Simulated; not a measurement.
S on the 1x1 (0001) surface of hexagonal WC (cut with top plane W), one in a 1x1 cell, energies for each (7.4 Å²). Energies are against ⅛ S8(g), without zero-point or thermal terms; each row is named by its start.

Host crystal: hexagonal WC, a metal or without a clear band gap (PBE).

Calculation: PBE (plane waves to 420 eV, PAW).

Slab: 8 atoms, 8.4 Å thick at the start under the adsorbate (thin: gaps and levels are the slab's own); k 12x12x1, smearing 0.1 eV, dipole-corrected; 3 atoms held, the rest relaxed; each run with such symmetry as its start has; spin where the adsorbate may keep a moment, no spin-orbit, no U, no dispersion correction.

A negative adsorption energy means that the adsorbate is more stable on the surface than in its reference. Starts that drift may end in the same place. Heights count from the host atoms within 0.3 Å of the top one.

| starting site | E_ads (eV) | height (Å) | nearest host atom (Å) | bonded to | Δ work function (eV) | lateral drift (Å) | moment (μB) |
|---|---|---|---|---|---|---|---|
| top W | -0.26 | 2.37 | W 2.37 | W | 0.73 | 0.0 | 0.0 |
| over C at depth 1.4 Å | -2.47 | 1.67 | W 2.38 | 3 W | 0.03 | 0.0 | – |
| hollow W-W-W | -1.89 | 1.71 | W 2.40 | 3 W | 0.02 | 0.0 | – |
| bridge W-W (span 2.9 Å) | -2.47 | 1.67 | W 2.38 | 3 W | 0.03 | 0.8 | – |
